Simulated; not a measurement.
**AlB2-type AlB2**

These are PBE-D3(BJ) (plane waves, PAW) values and carry that method's errors.

Numerical settings: plane-wave cutoff 520 eV, 24×24×18 k mesh (along the axes of the cell as run), Fermi–Dirac smearing 0.05 eV, scalar-relativistic PAW data made under PBE.

Cell: relaxed at this level.

```yaml
equilibrium_volume_per_atom: 8.32 Å³/atom
bulk_modulus: 189 GPa
lattice_parameter_a: 2.982 Å
lattice_parameter_c: 3.242 Å
band_gap: none
pressure derivative B′ of the bulk modulus: 3.8
```

Measured, for comparison: bulk modulus 170 ± 1 GPa, lattice constant a 3.006 Å, lattice parameter c 3.255 Å (300 K, not corrected to a static lattice, Al-deficient sample, Al0.89B2; as tabulated in Loa et al. (2002), arXiv:cond-mat/0206051). Computed (rounded) less measured: bulk modulus +11 %, lattice constant a -0.8 %, lattice parameter c -0.4 %. A static lattice is as a rule a little smaller and stiffer than an uncorrected measurement, which narrows the difference in the lattice constant a, lattice parameter c and would widen misses of the other sign.

Note: the bulk modulus comes from volumes at which shape and atoms were relaxed.
